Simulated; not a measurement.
Step by step: energy change on adding H to slab B from H2 (gas)

Subject: the energy change on adding H to slab B from H2 (gas). Reaction: cell B + 1/2 H2 (gas) → cell A. The sign is products less reactants.

A: a slab of Pt (fcc, Fm-3m) cut along (111), 17 atoms, hexagonal cell of 5.62 Å (27.3 Å²), symmetry P3m1, 7.8 Å thick under 16 Å of vacuum, in-plane vectors held at the crystal's; planes from bottom to top: Pt4 × 4 | H; added, foreign or displaced atoms, above the top plane: H bound to 3 Pt at 1.86 Å; against B it holds H more, on a cell with four atoms a plane. Spin state of A with PBE: run without spin.

B: a slab of Pt (fcc, Fm-3m) cut along (111), 16 atoms, hexagonal cell of 5.62 Å (27.3 Å²), symmetry P-3m1, 6.9 Å thick under 16 Å of vacuum, in-plane vectors held at the crystal's; planes from bottom to top: Pt4 × 4; all atoms within 0.5 Å of the crystal's sites, so no reconstruction; spin state with PBE: run without spin.

The program with PAW potentials; structures come from PBE relaxations, nuclei static, no net charge. The program runs with its PAW set soft_1. Other levels take these structures. The lattices are those relaxed with PBE, so at other levels the solids can be strained, which adds to the spread. A dispersion term (D3(BJ), or D4 for r2SCAN) was computed beside these levels and is taken off wherever the name lacks it. Spin-orbit coupling is left out. Cell A has symmetry P3m1 and got no random move, so less symmetric positions, which may lie lower, weren't tried.

Total energies of the cells in eV, at zero smearing width. They compare only within one column; the weights balance every element.

```json
[
 {"cell": "A: Pt(111) slab with H", "atoms": "17", "weight": "+1", "PBE": "-200406.67152", "LDA": "-195948.90022"},
 {"cell": "B: Pt(111) slab", "atoms": "16", "weight": "−1", "PBE": "-200390.32721", "LDA": "-195932.57106"},
 {"cell": "H2 (gas)", "atoms": "2", "weight": "−1/2", "PBE": "-31.74397", "LDA": "-30.95334"}
]
```

PBE: (-200406.67152) − (-200390.32721) − 1/2 × (-31.74397) = -0.472 eV.

LDA: (-195948.90022) − (-195932.57106) − 1/2 × (-30.95334) = -0.852 eV.

What follows from the PBE value: Per mole of the reaction as written, -0.472 eV × 96.485 = -45.5 kJ.
